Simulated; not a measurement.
Start from GaAgSe2 in the chalcopyrite structure (space group I-42d, No. 122; a = 5.917 Å, c = 11.103 Å).

All numbers come from PBEsol, without spin-orbit coupling.

One change was made to it. Results:

```json
[
 {"quantity": "density", "base": "5.73 g/cm³", "after": "8.95 g/cm³"},
 {"quantity": "c/a ratio", "base": "1.877", "after": "0.768"},
 {"quantity": "band gap", "base": "0.23 eV", "after": "zero"}
]
```

Question: Which of these changes matches the shifts?
A. pressure 75 GPa
B. pressure 7 GPa
C. pressure 30 GPa
D. pressure 15 GPa

Answer: C, pressure 30 GPa. For comparison, the density in the other runs: pressure 75 GPa gives 10.52 g/cm³; pressure 15 GPa gives 7.56 g/cm³; pressure 7 GPa gives 6.30 g/cm³.

The mesh was chosen for an insulator and is coarse for the gapless case. From pressure 15 GPa on, the axis ratios lie over 15 % from the base's, so the cell there is far from its starting form. Load acts through the strain it causes; cell and atoms are relaxed under it. Stability against distortions was not tested. Competing high-pressure phases were not computed. All final runs are without spin polarisation. Along this pressure series the structure jumps between pressure 15 GPa and pressure 30 GPa; cells beyond that are another form of it. The zero or small gap of GaAgSe2 can change with the level of theory.
